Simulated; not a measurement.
```xyz
54
Lattice="-0.0045 8.2435 8.2431 8.2429 -0.0041 8.2427 8.2432 8.2435 -0.0044" Properties=species:S:1:pos:R:3 pbc="T T T"
Zn    -0.0499     0.0474     0.0444
Zn     2.6427     2.7500     0.0021
Zn     5.5408     5.5483    -0.0496
Zn     2.7454    -0.0020     2.7534
Zn     5.4950     2.7425     2.8480
Zn     8.2430     5.4965     2.7464
Zn     5.4939    -0.0015     5.4982
Zn     8.2367     2.7464     5.4971
Zn    10.9462     5.5407     5.5375
Zn    -0.0016     2.7517     2.7497
Zn     2.6971     5.5419     2.7883
Zn     5.4906     8.2431     2.7419
Zn     2.7431     2.7452     5.4996
Zn     5.4952     5.4926     5.4984
Zn     8.2429     8.2443     5.4900
Zn     5.4938     2.7473     8.2400
Zn     8.2361     5.4899     8.2460
Zn    10.9913     8.2439     8.2443
Zn    -0.0434     5.4524     5.4439
Zn     2.7474     8.2437     5.3913
Zn     5.5937    10.9897     5.4875
Zn     2.7930     5.4443     8.2857
Zn     5.4929     8.1376     8.2398
Zn     8.2946    11.0359     8.1901
Zn     5.5431     5.5362    10.9464
Zn     8.2842     8.1925    11.0315
Zn    10.9420    10.9379    10.9369
S      1.3505     1.3697     1.4019
Se     4.1158     4.1413     1.3791
S      6.8696     6.8790     1.3846
S      4.1051     1.3573     4.1474
S      6.8830     4.1353     4.1429
S      9.6048     6.8785     4.1173
S      6.8568     1.3825     6.8665
S      9.5795     4.1327     6.8641
S     12.3631     6.8910     6.8666
S      1.3653     4.1086     4.1206
S      4.1383     6.8633     4.1062
S      6.8915     9.6015     4.1015
S      4.1309     4.1084     6.8652
S      6.8843     6.8445     6.8523
S      9.6269     9.6111     6.8551
S      6.8778     4.1151     9.6071
S      9.6134     6.8668     9.6085
S     12.3673     9.6048     9.6015
Se     1.3631     6.8621     6.8709
Se     4.1184     9.6117     6.8617
S      6.8898    12.3799     6.8596
S      4.1115     6.8563     9.6338
Se     6.8864     9.6092     9.6186
S      9.6120    12.3671     9.6164
S      6.8641     6.8707    12.3672
S      9.5960     9.6213    12.3524
Se    12.3583    12.3705    12.3504
```

The mixing enthalpy is taken against the end members in the zinc blende type, relaxed in the same cell and mesh.

Level of theory: PBE (plane waves to 420 eV, PAW). Spin–orbit coupling is left out; PBE gaps are too small against experiment. Its k-point mesh 2×2×2 shifted by 0.5, 0.5, 0.5, Fermi–Dirac width 0.01 eV.

Q: Give the composition and order of this alloy cell, and its volume, bond lengths, mixing enthalpy and gap.

A: A 54-atom cell of Zn(S,Se) started in the zinc blende structure, site fractions S 0.815, Se 0.185, short-range order -0.02 among the nearest mixed sites (0 is random, a negative value favours unlike neighbours), space group P1 at the end.
* **volume per atom**: 20.76 Å³
* **S–Zn bonds (within 1.22 times the sum of covalent radii)**: 2.365 Å on average, from 2.338 to 2.380 (88)
* **Se–Zn bonds (within 1.22 times the sum of covalent radii)**: 2.451 Å on average, from 2.432 to 2.462 (20)
* **mixing enthalpy per site of the mixed sublattice**: 12 meV
* **departure of the mean lattice parameter from Vegard's line**: under 0.15 %, inside the noise of the relaxations
* **PBE gap over the mesh and listed points off it**: 1.76 eV
